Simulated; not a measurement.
Cell and atoms of amorphous silicon (Si$_{64}$):

```xyz
64
Lattice="10.9303 0.0000 0.0000 0.0000 10.9303 0.0000 0.0000 0.0000 10.9303" Properties=species:S:1:pos:R:3 pbc="T T T"
Si     8.9638    10.5754     7.7104
Si     7.6573    10.7946     1.1085
Si     3.9589     3.0954     4.6834
Si     1.1749     7.4616     0.8634
Si     1.5073     5.2847     3.6370
Si    10.3525     3.9297     7.5361
Si     6.0524     1.8165     6.6523
Si     4.2312     1.6196    10.7194
Si     7.7759     2.5549     9.8731
Si     9.7251     6.7403     1.1249
Si     2.5736     5.8801     5.6293
Si     7.1873     7.9614     2.8269
Si     6.4421     3.6810     8.2913
Si    10.8250     7.2643     9.6407
Si    10.4442     4.0555     3.4203
Si     9.0044     6.0100     3.5978
Si     1.1021     1.2705     9.1781
Si     0.0286    10.6972    10.6964
Si     8.9165     1.0391     4.3824
Si     2.0390     7.2504     8.6766
Si     3.4141     9.6969     6.3366
Si     1.8353     7.9642     6.3986
Si     6.3840     0.7180    10.2571
Si     6.3646     7.2200     6.5950
Si     2.7950     2.6170     1.4163
Si     1.6676     9.7443     1.1251
Si     2.1712     0.7033     7.0644
Si     6.6387    10.8968     8.0170
Si     7.2174     1.4728     2.7771
Si     9.8224     2.9409     5.4542
Si     8.1952     8.5414     0.5944
Si     0.5023     9.0075     4.6854
Si     5.2524     9.0504     7.6436
Si     9.5568     9.2166     9.5731
Si     1.7997     4.1016     7.0262
Si     4.2416    10.1735     4.1676
Si     9.5478     1.2723     0.7885
Si     0.2088     7.2050     3.1263
Si     3.0320     6.0448     0.5438
Si     7.1671     5.9194     8.5973
Si     5.4244     1.3162     4.3051
Si     9.4580     5.3281     9.2388
Si     2.0300    10.3191     3.3710
Si     4.2524     3.3933     9.1207
Si    10.5174     1.7377     2.8271
Si     4.6002     7.7311     0.6800
Si     9.7386     1.8168     8.5425
Si     1.1906     3.2356    10.6510
Si     3.7881     2.3747     7.0579
Si     9.3375     9.8315     5.4473
Si     7.1326     5.5363     2.0552
Si     1.8328     1.6801     3.3599
Si     7.9960     3.3055     1.1944
Si    10.0777     4.3706     0.6221
Si     2.4820     4.9274     9.4539
Si     3.3838     4.6398     2.3747
Si     4.7684     6.4874     4.8804
Si     4.9026     8.1886     3.1093
Si     8.0755     7.8125     5.0125
Si     6.6737     6.7802    10.9192
Si     2.8499    10.6902    10.2253
Si     5.4185     4.6806     3.5918
Si     3.8418     8.6771     9.5313
Si     1.1761     2.2801     5.5923
```

All values below come from PBE, scalar-relativistic without spin-orbit coupling (plane waves to 420 eV, PAW).

The cell was made by melting and quenching with the CHGNet potential and then relaxed with DFT. The hot cell started wider than the set density and was brought back towards it in steps. It is the lowest in DFT energy of 2 quenches. It is a model cell: composition and starting density were chosen by hand, and all elements were melted together. No dispersion term was used. A short ab initio anneal came between quench and relaxation. Its density started from a set value of 2.29 and ended at 2.29 g/cm³. Cooling (nominally 58 K/ps over its main leg) ran many orders faster than in experiment, which tends to leave more defects and strain. One small periodic cell is one sample of the glass; other quenches scatter about these values. The volume was free in the relaxation, at fixed shape. Stress components on the final sampling reach 1.4 GPa. On a 2×2×2 Γ-centred mesh force components of up to 0.24 eV/Å stay, since the relaxation ran on one k-point at (1/4, 1/4, 1/4).

Bonds are counted up to Si-Si 2.72 Å.

Give the coordination numbers, mean bond lengths and angles.


| Item | Value |
|---|---|
| Mean coordination of Si | 4.19 (1 with 3, 51 with 4, 11 with 5, 1 with 6) |
| Mean Si-Si bond | 2.411 Å (spread 0.077 Å, 134 counted) |
| Bond angle at Si | mean 107.1°, spread 18.8° |

Which atoms depart from the most common coordination of their element?

Si3 has 3 (Si41 2.34 Å, Si62 2.42 Å, Si49 2.49 Å; Si56 at 2.84 Å just beyond); Si4 has 5 (Si26 2.35 Å, Si39 2.36 Å, Si38 2.47 Å, Si10 2.50 Å, Si14 2.51 Å); Si10 has 6 (Si31 2.42 Å, Si54 2.45 Å, Si38 2.49 Å, Si4 2.50 Å, Si16 2.68 Å, Si14 2.70 Å); Si14 has 5 (Si34 2.33 Å, Si20 2.35 Å, Si42 2.40 Å, Si4 2.51 Å, Si10 2.70 Å); Si16 has 5 (Si15 2.43 Å, Si51 2.47 Å, Si59 2.47 Å, Si38 2.49 Å, Si10 2.68 Å; Si12 at 2.78 Å just beyond); Si17 has 5 (Si18 2.39 Å, Si27 2.44 Å, Si47 2.44 Å, Si48 2.46 Å, Si61 2.54 Å); Si31 has 5 (Si2 2.37 Å, Si60 2.40 Å, Si10 2.42 Å, Si34 2.47 Å, Si12 2.52 Å); Si35 has 5 (Si11 2.39 Å, Si64 2.40 Å, Si6 2.44 Å, Si49 2.63 Å, Si55 2.65 Å); Si38 has 5 (Si5 2.37 Å, Si32 2.40 Å, Si4 2.47 Å, Si16 2.49 Å, Si10 2.49 Å); Si49 has 5 (Si27 2.33 Å, Si44 2.35 Å, Si7 2.37 Å, Si3 2.49 Å, Si35 2.63 Å); Si51 has 5 (Si60 2.46 Å, Si62 2.46 Å, Si16 2.47 Å, Si53 2.54 Å, Si12 2.55 Å); Si53 has 5 (Si9 2.38 Å, Si54 2.41 Å, Si51 2.54 Å, Si29 2.54 Å, Si37 2.59 Å); Si55 has 5 (Si44 2.37 Å, Si39 2.37 Å, Si48 2.44 Å, Si20 2.49 Å, Si35 2.65 Å).

What Bader charges do the atoms carry, from a run on one k-point at (1/4, 1/4, 1/4)?

Means (range): Si -0.00 e (-0.17 to +0.18).
```json
[
 {"atom": "Si1", "charge (e)": "+0.03"},
 {"atom": "Si2", "charge (e)": "-0.01"},
 {"atom": "Si3", "charge (e)": "+0.06"},
 {"atom": "Si4", "charge (e)": "-0.16"},
 {"atom": "Si5", "charge (e)": "-0.00"},
 {"atom": "Si6", "charge (e)": "-0.02"},
 {"atom": "Si7", "charge (e)": "-0.07"},
 {"atom": "Si8", "charge (e)": "+0.02"},
 {"atom": "Si9", "charge (e)": "+0.00"},
 {"atom": "Si10", "charge (e)": "+0.01"},
 {"atom": "Si11", "charge (e)": "+0.01"},
 {"atom": "Si12", "charge (e)": "-0.11"},
 {"atom": "Si13", "charge (e)": "+0.01"},
 {"atom": "Si14", "charge (e)": "-0.07"},
 {"atom": "Si15", "charge (e)": "-0.06"},
 {"atom": "Si16", "charge (e)": "-0.03"},
 {"atom": "Si17", "charge (e)": "-0.08"},
 {"atom": "Si18", "charge (e)": "-0.03"},
 {"atom": "Si19", "charge (e)": "-0.02"},
 {"atom": "Si20", "charge (e)": "+0.03"},
 {"atom": "Si21", "charge (e)": "-0.00"},
 {"atom": "Si22", "charge (e)": "-0.04"},
 {"atom": "Si23", "charge (e)": "-0.02"},
 {"atom": "Si24", "charge (e)": "+0.02"},
 {"atom": "Si25", "charge (e)": "+0.02"},
 {"atom": "Si26", "charge (e)": "-0.04"},
 {"atom": "Si27", "charge (e)": "-0.03"},
 {"atom": "Si28", "charge (e)": "+0.05"},
 {"atom": "Si29", "charge (e)": "+0.05"},
 {"atom": "Si30", "charge (e)": "-0.00"},
 {"atom": "Si31", "charge (e)": "+0.18"},
 {"atom": "Si32", "charge (e)": "+0.07"},
 {"atom": "Si33", "charge (e)": "+0.00"},
 {"atom": "Si34", "charge (e)": "+0.00"},
 {"atom": "Si35", "charge (e)": "+0.03"},
 {"atom": "Si36", "charge (e)": "-0.01"},
 {"atom": "Si37", "charge (e)": "-0.05"},
 {"atom": "Si38", "charge (e)": "-0.17"},
 {"atom": "Si39", "charge (e)": "-0.02"},
 {"atom": "Si40", "charge (e)": "+0.04"},
 {"atom": "Si41", "charge (e)": "+0.01"},
 {"atom": "Si42", "charge (e)": "+0.02"},
 {"atom": "Si43", "charge (e)": "+0.04"},
 {"atom": "Si44", "charge (e)": "-0.01"},
 {"atom": "Si45", "charge (e)": "-0.06"},
 {"atom": "Si46", "charge (e)": "+0.01"},
 {"atom": "Si47", "charge (e)": "+0.01"},
 {"atom": "Si48", "charge (e)": "+0.03"},
 {"atom": "Si49", "charge (e)": "-0.07"},
 {"atom": "Si50", "charge (e)": "+0.08"},
 {"atom": "Si51", "charge (e)": "-0.04"},
 {"atom": "Si52", "charge (e)": "+0.05"},
 {"atom": "Si53", "charge (e)": "+0.01"},
 {"atom": "Si54", "charge (e)": "+0.08"},
 {"atom": "Si55", "charge (e)": "+0.07"},
 {"atom": "Si56", "charge (e)": "+0.04"},
 {"atom": "Si57", "charge (e)": "+0.01"},
 {"atom": "Si58", "charge (e)": "+0.03"},
 {"atom": "Si59", "charge (e)": "-0.01"},
 {"atom": "Si60", "charge (e)": "+0.02"},
 {"atom": "Si61", "charge (e)": "-0.04"},
 {"atom": "Si62", "charge (e)": "+0.05"},
 {"atom": "Si63", "charge (e)": "+0.05"},
 {"atom": "Si64", "charge (e)": "+0.00"}
]
```
